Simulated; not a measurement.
Consider these faces of hcp Re, relaxed from ideal cuts in 1x1 cells: (0001), (10-10), (10-11), (10-12), (10-13), (11-20), (11-21), (11-22).

Computed with PBE (plane waves to 420 eV, PAW).

Task: Put the candidates in order of surface energy, lowest first, for PBE.

Result: (0001) (2.63 J/m²), (10-10) (2.90 J/m²), (11-20) (3.13 J/m²), (10-13) (3.30 J/m²), (10-11) (3.34 J/m²), (10-12) (3.36 J/m²), (11-21) (3.40 J/m²), (11-22) (3.48 J/m²)
